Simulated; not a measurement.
The parent structure is VBiO4 (space group I4_1/a, No. 88).

```
VBiO4
1.0
   -2.56052     2.56052     5.81154
    2.56052    -2.56052     5.81154
    2.56052     2.56052    -5.81154
Bi V O
2 2 8
Direct
  0.75000   0.25000   0.50000
  0.00000   0.00000   0.00000
  0.25000   0.75000   0.50000
  0.50000   0.50000   0.00000
  0.07985   0.96774   0.39015
  0.57759   0.68969   0.60985
  0.71774   0.82759   0.38789
  0.43969   0.32985   0.61211
  0.67015   0.28226   0.10985
  0.17241   0.56031   0.89015
  0.03226   0.42241   0.11211
  0.31031   0.92015   0.88789
```

Method: plane-wave PAW DFT at the r2SCAN level (unnamed code 500 eV), no spin-orbit coupling, earlier PAW set.

For the base:

The lattice parameter a comes out as 5.121 Å. The smallest direct gap comes out as 2.54 eV.

Perturbation: a hydrostatic pressure of 2.1 GPa.

Question: Predict the new lattice parameter a and smallest direct gap.

Answer: The lattice parameter a shrinks by 0.021 Å to 5.100 Å; the smallest direct gap drops by 0.04 eV, from 2.54 eV to 2.50 eV.

With Bi present, leaving out spin-orbit coupling can change the band edges. Load acts through the strain it causes; cell and atoms are relaxed under it. No phonon test of stability was made. Seeded moments were not kept for the base. All final runs are without spin polarisation.
